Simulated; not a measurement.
The cell holds a mirror twin boundary on (101) in hcp Ru. The boundary is one mirror-built cell, relaxed; no search for the lowest one was made.

This input was run with an electronic-structure code.

Input:
```yaml
crystal:
  lattice:
    - [2.70783037, 0.0000001043, 0.0]
    - [-1.3539153725, 4.8699009279, 0.0]
    - [0.0, 0.0, 40.9166279969]
  atoms:
    - { symbol: Ru, position: [0.1143824766, 0.8120829704, 0.0243278373] }
    - { symbol: Ru, position: [0.4313706802, 0.4460593776, 0.0615390795] }
    - { symbol: Ru, position: [0.7018928237, 0.9871036646, 0.0731176806] }
    - { symbol: Ru, position: [0.0434678677, 0.6702537526, 0.1132842477] }
    - { symbol: Ru, position: [0.3164893651, 0.2162967474, 0.1226774446] }
    - { symbol: Ru, position: [0.6621386789, 0.907595375, 0.1645252694] }
    - { symbol: Ru, position: [0.9305427444, 0.4444031885, 0.1729824072] }
    - { symbol: Ru, position: [0.276811173, 0.1369400456, 0.2152325517] }
    - { symbol: Ru, position: [0.5464827828, 0.676283477, 0.2236475767] }
    - { symbol: Ru, position: [0.8927512113, 0.368820334, 0.2658977211] }
    - { symbol: Ru, position: [0.1624228212, 0.9081637654, 0.2743127461] }
    - { symbol: Ru, position: [0.5086912497, 0.6007006224, 0.3165628905] }
    - { symbol: Ru, position: [0.7783628595, 0.1400440539, 0.3249779155] }
    - { symbol: Ru, position: [0.1246312881, 0.8325809109, 0.36722806] }
    - { symbol: Ru, position: [0.393256438, 0.3698308932, 0.3757122044] }
    - { symbol: Ru, position: [0.7402582278, 0.0638344728, 0.4182284476] }
    - { symbol: Ru, position: [0.0091329623, 0.6015839417, 0.4261027114] }
    - { symbol: Ru, position: [0.355738735, 0.2947954872, 0.4681286283] }
    - { symbol: Ru, position: [0.6207780954, 0.8248742079, 0.4777022727] }
    - { symbol: Ru, position: [0.9734047693, 0.5301275557, 0.5243278373] }
    - { symbol: Ru, position: [0.2430306279, 0.069379273, 0.5243278373] }
    - { symbol: Ru, position: [0.6207780954, 0.8248742079, 0.5709534019] }
    - { symbol: Ru, position: [0.355738735, 0.2947954872, 0.5805270463] }
    - { symbol: Ru, position: [0.0091329623, 0.6015839417, 0.6225529632] }
    - { symbol: Ru, position: [0.7402582278, 0.0638344728, 0.630427227] }
    - { symbol: Ru, position: [0.393256438, 0.3698308932, 0.6729434702] }
    - { symbol: Ru, position: [0.1246312881, 0.8325809109, 0.6814276146] }
    - { symbol: Ru, position: [0.7783628595, 0.1400440539, 0.7236777591] }
    - { symbol: Ru, position: [0.5086912497, 0.6007006224, 0.7320927841] }
    - { symbol: Ru, position: [0.1624228212, 0.9081637654, 0.7743429285] }
    - { symbol: Ru, position: [0.8927512113, 0.368820334, 0.7827579535] }
    - { symbol: Ru, position: [0.5464827828, 0.676283477, 0.8250080979] }
    - { symbol: Ru, position: [0.276811173, 0.1369400456, 0.8334231229] }
    - { symbol: Ru, position: [0.9305427444, 0.4444031885, 0.8756732674] }
    - { symbol: Ru, position: [0.6621386789, 0.907595375, 0.8841304052] }
    - { symbol: Ru, position: [0.3164893651, 0.2162967474, 0.92597823] }
    - { symbol: Ru, position: [0.0434678677, 0.6702537526, 0.9353714269] }
    - { symbol: Ru, position: [0.7018928237, 0.9871036646, 0.975537994] }
    - { symbol: Ru, position: [0.4313706802, 0.4460593776, 0.9871165951] }
kpoints:
  mp_grid: { grid: [18, 18, 1] }
hamiltonian:
  xc: pbe
  pseudopotentials: { kind: paw }
scf:
  occupations: { method: fermi_dirac, width: 0.05 }
output:
  forces: true
  stress: true
  transmission:
    leads:
      - [8, 10]
      - [29, 31]
    e_range: [-0.2, 0.201]
    de: 0.05
    kmesh: [36, 20]
```

The numbers are results of PBE (plane waves, PAW), not measurements.

Question: What does the run print in its summary of the electron transmission through the boundary?

Answer: 
```
--- Transmission ---
  basis      : 117 plane waves across, 51 finite elements along
  points     : 362, standing for a mesh of 36 x 20
  energies   : 9 from -0.200000 to 0.200000 eV about the Fermi level, 0.050000 eV apart; the leads are filled to 0.000000 eV, and channels, transmission and decay are at 0.000000 eV
  crystal 0  : Ru2, at the sites [8, 10], period 2.0730 Å, over 8.29 Å; its Hamiltonian steps by up to 24.1 meV
    offset         : up to 0.0000 Å between an atom of the period and one for which it stands
    channels       : 2.752778e0 a spin
    conductance    : none, the energies end too early or step too widely for 300 K: set another output.transmission.e_range or a lower de, or, where they end at an eighth of basis.ecutwfc, a higher one
  crystal 1  : Ru2, at the sites [29, 31], period 2.0730 Å, over 8.29 Å; its Hamiltonian steps by up to 28.5 meV: too much for a lead, lay more layers or, if its atoms are ordered, name the step of that order
    offset         : up to 0.0000 Å between an atom of the period and one for which it stands
    channels       : 2.750000e0 a spin
    conductance    : none, the energies end too early or step too widely for 300 K: set another output.transmission.e_range or a lower de, or, where they end at an eighth of basis.ecutwfc, a higher one
  junction   : crystal 0 to crystal 1, 11.05 to 29.78 Å
    transmission   : 1.923891e0 a spin
    conductance    : none, the energies end too early or step too widely for 300 K: set another output.transmission.e_range or a lower de, or, where they end at an eighth of basis.ecutwfc, a higher one
```
